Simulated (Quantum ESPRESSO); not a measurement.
Quantum ESPRESSO 7.5, DFT, PBE, plane waves, SSSP 1.1.2 efficiency PBE: Cu(111) slab of 7 layers, 1x1, atoms displaced (Cu7), unrelaxed, 7 atoms. Basis and mesh were picked for this test and aren't claimed converged.

```yaml
cell: 2.56, 2.56, 21.52 Å; 90, 90, 60°
distance_to_the_nearest_atom: 2.41 to 2.56 Å
task: scf
k mesh: 6×6×1
ecutwfc: 45 Ry
ecutrho: 360 Ry
occupations: smearing
smearing: mv
degauss: 0.02 Ry
conv_thr: 7e-09 Ry
tprnfor: true
tstress: false
k-point pools (-nk): 8
mixing_mode: plain (default)
mixing_beta: 0.7 (default)
mixing_ndim: 8 (default)
k-points computed: 20
bands: 80
electrons: 133
G-vectors of the density: 95075
FFT grid: 30×30×250
```

Settings of this run: diago_david_ndim = 2, diagonalization = rmm-davidson, diago_rmm_ndim = 2, diago_rmm_conv = false, diago_full_acc = false; 8 ranks.

```
SCF iteration  band solver's avg # of iterations (first pass)  estimated scf accuracy (Ry)
-------------  ----------------------------------------------  ---------------------------
1                                                         6.0                  54.06670005
2                                                        12.9                1515.66534815
3                                                         2.9                 732.03778887
4                                                         2.8                 652.88759038
5                                                         9.8                6641.10431991
6                                                         2.8                5735.47723441
7                                                         2.9                5909.21677198
8                                                         2.9                5370.43088974
9                                                         2.8                4724.85714426
10                                                        8.3                 658.75087305
11                                                        2.8                  82.49050336
12                                                        2.8                 927.27180907
13                                                        2.7                 466.97097442
14                                                        3.3                 592.48308887
…                                                           …                            …
51                                                        3.4               18164.56846202
52                                                        3.5                8406.90291423
53                                                        3.5                3039.78808858
54                                                        3.5                 538.73081063
55                                                       51.0               37410.74165187
56                                                        2.9               37584.40672140
57                                                        3.4               38850.05690699
58                                                        3.5               38047.03674823
…                                                           …                            …
93                                                        3.5               49735.54877556
94                                                        3.5                8074.53470729
95                                                       58.5               45663.69279064
96                                                        3.1               44180.22221352
97                                                        3.5               44473.87073424
98                                                        3.5               17894.34034924
99                                                        3.5                3743.78787997
100                                                      63.2               38501.65772884
```

It was not converged after the 100 iterations allowed.

### Question
Which change of settings makes this cycle converge?

### Answer
One answer among several that fit: diago_rmm_ndim = 6 (73 SCF iterations), all else kept. The other changes of this size gave: diago_rmm_ndim = 4 (default) (84). With more settings changed, the fewest of all runs of this system: diagonalization = cg, diago_rmm_ndim = 4 (default) (39). Counts are of single runs.
